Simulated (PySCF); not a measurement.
PySCF 2.14.0, TPSSH/def2-svpd, df: B(F)3(NH3) (FB(F)F.N), 8 atoms. The geometry is a generated start, not checked to be a minimum at this level.

```yaml
task: energy
method: tpssh
basis: def2-svpd
two_electron_scheme: density fitting
mol.max_memory: 3000 MB
mf.max_cycle: 100
mf.conv_tol: 1e-09 (default)
mf.grids.level: 3 (default)
basis_functions: 133
grid_points: 100160
```

```xyz
8

B     -0.1077     0.5228     0.6682
F      1.1515     0.8544     1.0382
F     -0.7668    -0.2282     1.5766
F     -0.8269     1.5502     0.1720
N      0.1082    -0.5278    -0.6749
H     -0.5192    -0.2292    -1.4176
H     -0.1160    -1.4753    -0.3824
H      1.0769    -0.4669    -0.9801
```

With the defaults (mf.DIIS = CDIIS, mf.diis = true, mf.damp = 0, mf.diis_start_cycle = 1, mf.init_guess = minao, mf.diis_space = 8, newton = off, mf.level_shift = 0) it converges in 12 Fock builds. One run each on 2 threads, 1 BLAS thread, with these changes:
- mf.diis = false, mf.damp = 0.7, mf.diis_start_cycle = 999
- mf.level_shift = 1 Hartree
- mf.init_guess = mod_huckel
- mf.DIIS = EDIIS
- mf.init_guess = atom
- newton = Hessian by the SCF's own integrals
- mf.diis = false
- mf.diis_space = 5
- mf.damp = 0.7, mf.diis_start_cycle = 8

Question: Which runs fail or end elsewhere than the default run?

Answer: No convergence: mf.DIIS = EDIIS; mf.diis = false (the run ends without SCF convergence in 100 cycles). The rest reach the solution of the defaults.

```json
[
 {"setting": "the defaults", "Fock builds": "12", "end": "same solution"},
 {"setting": "mf.init_guess = atom", "Fock builds": "12", "end": "same solution"},
 {"setting": "mf.diis_space = 5", "Fock builds": "12", "end": "same solution"},
 {"setting": "mf.init_guess = mod_huckel", "Fock builds": "13", "end": "same solution"},
 {"setting": "mf.damp = 0.7, mf.diis_start_cycle = 8", "Fock builds": "15", "end": "same solution"},
 {"setting": "mf.diis = false, mf.damp = 0.7, mf.diis_start_cycle = 999", "Fock builds": "26", "end": "same solution"},
 {"setting": "newton = Hessian by the SCF's own integrals", "Fock builds": "26", "end": "same solution"},
 {"setting": "mf.level_shift = 1 Hartree", "Fock builds": "26", "end": "same solution"},
 {"setting": "mf.DIIS = EDIIS", "Fock builds": "101", "end": "no convergence"},
 {"setting": "mf.diis = false", "Fock builds": "101", "end": "no convergence"}
]
```

Under newton the count holds the products with the orbital Hessian.
